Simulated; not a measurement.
Amorphous cells of Al, O (some with H): the gap between the highest filled and lowest empty level at the zone centre, by PBE and by a single point of r2SCAN on the same geometry (PBE, scalar-relativistic without spin-orbit coupling (plane waves to 420 eV, PAW); r2SCAN at 500 eV). The networks come from melt-quench runs on the CHGNet potential at compositions and starting densities chosen by hand, with anions pushed apart in the CHGNet dynamics, and DFT then relaxed them. The cells are small and were quenched far faster than real films, so single cells scatter. Defect or tail levels can set these gaps. The rows are the first to finish with both values and no moments.

```tsv
cell	PBE gap x (eV)	r2SCAN gap y (eV)
A (Al32O47, 2.81 g/cm3)	2.04	2.26
B (Al32O48, 2.83 g/cm3)	3.14	3.69
C (Al32O48, 2.89 g/cm3)	3.16	3.75
D (Al32O48, 3.00 g/cm3)	3.28	3.90
E (Al32O48, 2.95 g/cm3)	3.41	4.02
F (Al42O63, 3.19 g/cm3)	3.43	4.08
G (Al24O36, 3.11 g/cm3)	3.44	withheld
H (Al30O48H6, 3.07 g/cm3)	3.54	4.19
```

Task: Fit a straight line through the 7 full rows and predict the withheld value for G (Al24O36, 3.11 g/cm3).

Result: Means: x = 3.143, y = 3.699. Slope = Σ(Δx Δy) / Σ(Δx²) = 2.006 / 1.547 = 1.3; the r.m.s. residual is 0.020. Prediction: 3.699 + 1.3 × (3.44 − 3.143) = 4.08. The run gave 4.11, 0.03 above the line.
